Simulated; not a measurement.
A periodic model of amorphous Ta$_{27}$O$_{60}$: The frame is taken from the quench, at a set temperature of 300 K (mean kinetic temperature of the stretch 319 K), run with the CHGNet potential and a short-range wall. O atoms were pushed apart under 1.9 Å during the dynamics, to hinder bonds among them. The volume is set by the preparation, not predicted. It is a model cell: composition and starting density were chosen by hand, and all elements were melted together. Formal charges leave 15 electrons over. The stretch lasted under a few ps.

```
Ta9O20
1.0
   10.90310     0.00000     0.00000
    0.00000    10.90310     0.00000
    0.00000     0.00000    10.90310
Ta O
27 60
Cartesian
  9.68659   4.41177   2.12977
 10.48704   6.49034   6.94947
  7.40239   9.71388   2.66700
  4.82426   0.43582   0.22798
  0.16535   1.26209   0.46619
  8.22327   5.84132   9.92935
  2.86441   7.81182   9.13118
  8.66441   9.59920   5.90410
  9.97669   0.47530   8.81836
  3.43646  10.13645   3.60556
  5.94991   7.22368   7.06274
  2.72789   1.93643   2.52865
  4.46625   6.81823   3.60867
  0.52582   5.97542  10.07178
  9.51617   1.65336   5.85744
 10.37337   8.75199   0.38897
  7.02278   4.39591   4.65416
  0.96161   7.61465   3.70566
 10.49470   4.09983   5.56255
  5.50068   7.83283   0.86979
  7.86231   2.16725   0.90644
  3.55758   4.70172   9.18799
  1.53508   2.66767   8.08500
  3.77546  10.46042   7.58964
  4.80685   4.03693   1.65085
  5.82825   0.91294   4.86714
  1.43017   0.20939   5.32797
  0.03899   5.07074   0.71299
  5.72474  10.18190   3.73798
  9.76194   8.29308   6.90032
  7.53710   0.68311   2.18602
  6.40901   7.84861   2.56458
  6.50836   1.39835  10.75703
  3.44002   3.00961   8.25771
  8.49342   9.05484   4.02529
  0.88657   1.40494   9.60910
  8.76610   0.22724   7.39482
  6.50654   5.45205   6.12296
 10.86563   4.01324   3.57759
  8.50202   3.16127   5.02779
  1.40819   1.28838   3.63376
  1.38929   4.15476   9.31265
  4.04350   0.36070   9.43745
  4.35085   2.15018   1.05395
  2.56699   6.60339   3.66129
  2.28045   9.44654   8.47831
  1.06891   7.86940  10.26315
  1.23581   6.75654   8.13782
  0.02838   7.65824   2.02670
 10.38344  10.61095   5.36558
  7.26341   8.45781   6.39362
  8.71211   9.18743   1.29516
  4.77689   7.29224   5.40975
  8.22883   5.15046   3.21819
  8.25637   4.13365  10.87235
  1.32811   3.66360   6.47458
  3.29335   0.00251   1.57477
  9.87742   9.67133   9.60952
  9.21162   1.41934  10.44451
  4.02486   8.43134  10.57332
  2.64853   6.05865  10.22336
  3.92692   8.44178   2.65511
  6.53494   3.41932   1.80481
 10.34046   2.10917   7.72416
  7.62533   0.44839   5.08948
  3.36843   3.77291   2.93684
  5.99136   2.74760   4.59679
  9.77845   2.43653   1.67087
  3.23151   9.92948   5.61268
  9.09469   5.52288   6.05863
  5.15596   0.68046   6.70995
  4.11007   1.24131   3.86089
  5.55816   5.07211   3.39507
  2.06024   0.95062   7.10478
  6.89845   6.82878   0.05590
  0.66416   6.63737   5.33354
  1.28981   9.50123   3.93522
  4.37890   6.13061   1.53725
  4.68641   4.29720  10.55061
  0.63207  10.38417   0.74648
  7.27235   6.16242   8.31784
  9.93534   5.50885   8.66800
  1.55979   2.47280   1.01099
  5.82919   9.74040   0.78399
  4.23008   6.32385   8.26807
  4.73662   8.81483   7.75888
  9.62101   7.08232  10.52053
```

Method: PBE, scalar-relativistic without spin-orbit coupling (plane waves to 420 eV, PAW). Sampling: the zone centre alone; Fermi-Dirac width 0.02 eV; collinear spin, started from a total moment of 1 μB (at the end a net moment of 3.0 μB, with unpaired spins of both signs, a broken-symmetry state; no other order was tried). One k-point is coarse where levels lie close to the Fermi energy, as here: forces can move by some tenths of an eV/Å on a denser mesh.

Q: What static pressure (without the ions' kinetic part) does the frame have on this sampling and cutoff?

A: -2.12 GPa

Q: Which atoms bear the largest forces, and how large is the r.m.s. force component?

A: Ta26 (3.03 eV/Å along [-0.61, 0.00, 0.79]), Ta19 (2.90 eV/Å along [0.32, -0.17, -0.93]), Ta20 (2.89 eV/Å along [-0.65, -0.76, 0.06]), Ta25 (2.70 eV/Å along [0.04, 0.97, 0.24]), O51 (2.57 eV/Å along [-0.86, -0.34, 0.38]), Ta12 (2.46 eV/Å along [0.48, 0.26, -0.84]), Ta2 (2.37 eV/Å along [0.36, 0.64, 0.68]), Ta15 (2.24 eV/Å along [-0.18, -0.80, 0.58]). The r.m.s. component is 0.84 eV/Å.
